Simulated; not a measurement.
## A self-consistent single point of KCl (I4mm, 2 atoms in the cell) with the unnamed code

Method of the run: PBE (plane waves, PAW; the unnamed code).

This input was run:

Unnamed-code input:
```yaml
# KCl
crystal:
  lattice:
    - [0.000000, 3.135565, 3.135565]
    - [3.135565, 0.000000, 3.135565]
    - [3.135565, 3.135565, 0.000000]
  atoms:
    - { symbol: K, position: [0.007973, 0.007973, -0.007973] }
    - { symbol: Cl, position: [0.500000, 0.500000, 0.500000] }
basis:
  ecutwfc: 420.0 eV
kpoints:
  mp_grid:
    grid: [7, 7, 7]
hamiltonian:
  xc: pbe
  pseudopotentials:
    kind: paw
scf:
  occupations:
    method: fermi_dirac
    width: 0.02 eV
output:
  forces: true
  eigenvalues: true
  stress: true
```

Output (repeated stretches shortened):

```
WARN dft: RAYON_NUM_THREADS=1 ignored (pool sized by the plan → 1); use --threads N
Pseudopotentials: kind: paw
Pseudopotential: K, paw, valence charge 9
Pseudopotential: Cl, paw, valence charge 7
Crystal: 2 atoms, lattice volume = 61.656 Å³
Basis set: ecut = 420 eV, 1243 PW (Γ), exchange–correlation on 60×60×60 points (8 copies of the dense FFT grid, shifted against one another)
Bands: 12, of which v1, the nominal top of the filled ones, is band 8 counted from 1 (7 counted from 0)
Symmetry: 8 space group operations
Space group: I4mm (ITA 107), of the structure as read, at distance tolerance 4.0e-5 Å
k-points: 40 of 343 (time reversal used)
Initial density: superposition of atomic densities (neutral atoms: chi_scale 0, normalization atom), corrected by the library's trained network
Initial wavefunctions: pseudopotential atomic-orbital guess
Eigensolver: davidson
Functional: x = pbe(κ = 0.804, μ = 0.2195149727645171), c = pbe(β = 0.06672455060314922)
SCF iter   1: F=—  HF=-2621.215081 eV  |F-HF|=—  |Δ(HF+E_count)|=         —  Δρ=1.98e-4  dr2=1.26e-5  ethr=1.77e-3  ⟨swp⟩=6.6  Hψ=3165  notcnv=0
all-band conjugate gradients solve this SCF's bands
preconditioner: auto → none
SCF iter   2: F=—  HF=-2621.214870 eV  |F-HF|=—  |Δ(HF+E_count)|=   2.11e-4  Δρ=2.18e-4  dr2=4.31e-5  ethr=7.87e-8  ⟨swp⟩=3.4  Hψ=1442  notcnv=0
SCF iter   3: F=—  HF=-2621.214859 eV  |F-HF|=—  |Δ(HF+E_count)|=   1.09e-5  Δρ=8.68e-5  dr2=5.34e-6  ethr=7.87e-8  ⟨swp⟩=2.0  Hψ=760  notcnv=0
SCF iter   4: F=—  HF=-2621.214860 eV  |F-HF|=—  |Δ(HF+E_count)|=   1.43e-6  Δρ=3.25e-5  dr2=7.99e-7  ethr=3.34e-8  ⟨swp⟩=2.0  Hψ=760  notcnv=0
SCF iter   5: F=—  HF=-2621.214860 eV  |F-HF|=—  |Δ(HF+E_count)|=   1.38e-7  Δρ=1.49e-5  dr2=1.70e-7  ethr=4.99e-9  ⟨swp⟩=2.0  Hψ=588  notcnv=0
SCF iter   6: F=-2621.214860 eV  HF=-2621.214860 eV  |F-HF|=2.40e-8  |Δ(HF+E_count)|=   4.55e-8  Δρ=6.31e-6  dr2=3.00e-8  ethr=6.25e-10  ⟨swp⟩=4.0  Hψ=1400  notcnv=0
SCF 1 converged in 6 iterations: F = -2621.214860 eV  dr2 = 3.00e-8
SCF converged after 6 iterations
Free energy (F): -2621.214860 eV
Harris-Foulkes:  -2621.214860 eV  (|F-HF|=2.40e-8)
Internal energy: -2621.214860 eV  (E = F + TS)
E sigma→0 (E₀):  -2621.214860 eV
Fermi energy:    3.550293 eV
--- Per-component energies (eV) ---
  E_band       = -130.287437
  E_kinetic    = 416.435059
  E_local      = -830.914660  (includes V_loc(G=0)·N_el)
  E_nonlocal   = 41.073648
  E_hartree    = 278.558118
  E_xc         = -243.313761
  E_vxc        = -288.213201  (∫ρ·V_xc dr)
  E_paw        = -1441.191825  (= ΣΔE_a)
  E_vpaw       = -25.782833  (= ΣTr[D̂ρ^β])
  E_aug_tail   = 0.000086  (compensation charges beyond the density's cutoff)
  E_ewald      = -841.861526
  E_smearing   = -0.000000  (= −TS)
  E_closure    = -0.000000  (closes the sum)
  Σ components = -2621.214860   (vs F -2621.214860, Δ=0.00e0)
--- Forces (eV/Å), atoms counted from 1 ---
  atom   1  K     -0.00000000     0.00000000    -0.07000639
  atom   2  Cl    -0.00000000     0.00000000     0.07001230
  max |Σ_I F_I| component: 5.91e-6 eV/Å
--- Stress (GPa, compression-positive) ---
        0.961328       0.000000       0.000000
        0.000000       0.961328       0.000000
        0.000000       0.000000       1.029795
  P = ⅓ Tr σ = 0.9842 GPa (9.842 kbar)
  The stress holds the Pulay correction. Without it, at fixed plane waves, as pw.x and ABINIT print it: P = 0.9828 GPa
--- Band table (eV; the first three rows and the last of 40) ---
  k-point 0: bands = ["-26.2424", "-11.2066", "-9.7037", "-9.7037", "-9.7035", "0.9222", "0.9222", "0.9224", "6.1485", "9.2940", "9.2949", "9.2949"]
  k-point 1: bands = ["-26.2403", "-11.2464", "-9.7061", "-9.7055", "-9.6527", "0.6775", "0.8559", "0.8562", "6.6326", "9.1543", "9.5481", "9.5483"]
  k-point 2: bands = ["-26.2355", "-11.3283", "-9.7101", "-9.7096", "-9.5474", "0.2133", "0.7134", "0.7137", "7.6859", "9.1204", "10.2567", "10.2571"]
  k-point 39: bands = ["-26.2279", "-11.1463", "-9.8417", "-9.7553", "-9.7166", "0.2935", "0.5674", "0.6709", "7.7153", "9.6522", "10.5524", "11.3570"]
```

The run converged in 6 iterations.

The starting cell has typed, rounded lattice constants, without a prior relaxation at this level. Its lattice was rescaled by up to half a per cent. One atom was moved a little off its site on purpose. The unnamed code's pressure includes its estimate of the finite-basis (Pulay) stress.
